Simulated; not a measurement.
## Pressure series in ZnCu2SnS4

The parent structure is ZnCu₂SnS₄ (space group I-4, No. 82; a = 5.4685 Å, c = 10.9351 Å).

Cell and atoms are relaxed at each pressure.

Level of theory: DFT with PBE, PAW potentials and a 420 eV plane-wave cutoff, no spin-orbit coupling, earlier PAW set.

| pressure (GPa) | volume per atom (Å³/atom) |
|---|---|
| -2 | 21.089 |
| -1 | 20.745 |
| 0 | 20.438 |
| 3 | ? |
| 5 | 19.187 |
| 7.5 | 18.698 |
| 10 | 18.270 |

**Question.** Fit the third-order Birch–Murnaghan form P(V) = (3B₀/2)[(V₀/V)^(7/3) − (V₀/V)^(5/3)]·[1 + (3/4)(B₀′ − 4)((V₀/V)^(2/3) − 1)] (squares taken in P) to the rows shown and predict the withheld row.

**Answer.** Least squares on the printed values gives V₀ = 20.435 Å³/atom, B₀ = 68.3 GPa, B₀′ = 4.8; this predicts 19.635 Å³/atom, and the run gives 19.635 Å³/atom, in agreement.

Load acts through the strain it causes; cell and atoms are relaxed under it. Whether these cells are dynamically stable was not tested. No other phases were tried under pressure. All final runs are without spin polarisation.
